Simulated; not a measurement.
Base system: C in the graphite type structure (space group P6_3/mmc, No. 194; layered, stacked along the Cartesian z axis).

```yaml
crystal:
  lattice:
    - [2.45536, 0.00000, 0.00000]
    - [-1.22768, 2.12640, 0.00000]
    - [0.00000, 0.00000, 6.67065]
  atoms:
    - { symbol: C, position: [0.00000, 0.00000, 0.25000] }
    - { symbol: C, position: [0.00000, 0.00000, 0.75000] }
    - { symbol: C, position: [0.33333, 0.66667, 0.25000] }
    - { symbol: C, position: [0.66667, 0.33333, 0.75000] }
```

Cartesian axes are those of the cell as printed.

The values are results of plane-wave PAW DFT at the r2SCAN+rVV10 level (unnamed code 500 eV), without spin-orbit coupling, not measurements.

Base values:

| Quantity | Result |
|---|---|
| Pressure | 0.0 GPa |
| Band gap | zero |
| Shortest interatomic distance | 1.418 Å |

One thing is altered: the cell is stretched by 0.60 % along x with no lateral relaxation, atoms relaxed at fixed cell.

Q: Predict the new energy relative to the base, pressure, band gap and shortest interatomic distance.

A: The energy rises by 1.1 meV/atom; the pressure (mean of the normal stresses, compression positive) goes from zero to -2.5 GPa; the band gap stays zero; the shortest interatomic distance hardly moves (from 1.418 Å to 1.419 Å).

Both cells were solved on a Γ-centred 15 × 15 × 5 k-mesh. Only the stretched cell carries an imposed strain; the base is relaxed. No phonon test of stability was made.
